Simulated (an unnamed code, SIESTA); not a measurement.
A SIESTA input for a self-consistent single point of TiAl3 (Pmm2, 4 atoms in the cell) (DFT, LDA PW92, numerical atomic orbitals DZP, PseudoDojo LDA standard norm-conserving potentials (rewritten from UPF to PSML)):

```
# files in the folder: Ti.psml Al.psml (PseudoDojo LDA standard)
SystemName  TiAl3
SystemLabel tial3

NumberOfAtoms                4
NumberOfSpecies              2
%block ChemicalSpeciesLabel
  1 22 Ti
  2 13 Al
%endblock ChemicalSpeciesLabel
LatticeConstant              1.0 Ang
%block LatticeVectors
     2.782886000    0.000000000    0.000000000
     0.000000000    4.587635000    0.000000000
     0.000000000    0.000000000    4.802725000
%endblock LatticeVectors
AtomicCoordinatesFormat      Fractional
%block AtomicCoordinatesAndAtomicSpecies
     0.000000000    0.500000000    0.165920000  1
     0.500000000    0.500000000    0.667270000  2
     0.500000000    0.000000000    0.330910000  2
     0.000000000    0.000000000    0.835900000  2
%endblock AtomicCoordinatesAndAtomicSpecies

XC.functional                LDA
XC.authors                   PW92
PAO.BasisSize                DZP
PAO.EnergyShift              0.01 Ry
MeshCutoff                   350 Ry
%block kgrid.MonkhorstPack
   12   0   0  0.0
    0   7   0  0.0
    0   0   7  0.0
%endblock kgrid.MonkhorstPack
OccupationFunction           FD
ElectronicTemperature        100.0 meV

MaxSCFIterations             150
SCF.Mixer.Method             Broyden
SCF.Mixer.Weight             0.1
SCF.Mixer.History            6
SCF.DM.Tolerance             1.0E-05
Diag.ParallelOverK           true
WriteForces                  true
Charge.Mulliken              end
```

Q: Write the same calculation as an input for the unnamed code.

A: One input that does it (others would too):

Unnamed-code input:
```yaml
# TiAl3
crystal:
  lattice:
    - [2.782886, 0.000000, 0.000000]
    - [0.000000, 4.587635, 0.000000]
    - [0.000000, 0.000000, 4.802725]
  atoms:
    - { symbol: Ti, position: [0.000000, 0.500000, 0.165920] }
    - { symbol: Al, position: [0.500000, 0.500000, 0.667270] }
    - { symbol: Al, position: [0.500000, 0.000000, 0.330910] }
    - { symbol: Al, position: [0.000000, 0.000000, 0.835900] }
kpoints:
  mp_grid: { grid: [12, 7, 7] }
hamiltonian:
  xc: lda
  pseudopotentials: { paw: { folder: ./paw }, kind: paw }
scf:
  occupations: { method: fermi_dirac, width: 0.1 eV }
output:
  forces: true
  eigenvalues: true
  stress: true
```

Basis, cutoffs, solver keys and any potentials are the target program's own. This input uses DFT, LDA (PW92), plane waves, PAW files made with PBE. LDA parametrisations can differ slightly between programs.

The starting cell comes from a database of computed structures (which also holds hypothetical and non-ambient phases and stackings), without a prior relaxation at this level. For this run, on top of that: lattice scaled by 0.98.
